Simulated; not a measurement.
Consider CaS in the rock salt structure (space group Fm-3m, No. 225).

```
CaS
1.0
    0.00000     2.81660     2.81660
    2.81660     0.00000     2.81660
    2.81660     2.81660     0.00000
Ca S
1 1
Direct
  0.00000   0.00000   0.00000
  0.50000   0.50000   0.50000
```

Cartesian axes are those of the cell as printed.

Method: PBEsol, PAW, cutoff 420 eV, scalar-relativistic without spin-orbit coupling.

Perturbation: tensor shear ε_xy = +1.14 % (engineering shear γ = 0.0228); the atoms relax in the strained cell.

Q: Predict the stress tensor and what it implies for the stiffness.

A: Stress of the strained cell less that of the base (GPa, compression positive):
```
   0.01   -0.77    0.00
  -0.77    0.01    0.00
   0.00    0.00   -0.01
```

Then −Δσ/γ with γ = 2ε = 0.0228 gives relaxed-ion elastic constants: C66 ≈ 34 GPa.

Whether these cells are dynamically stable was not tested.
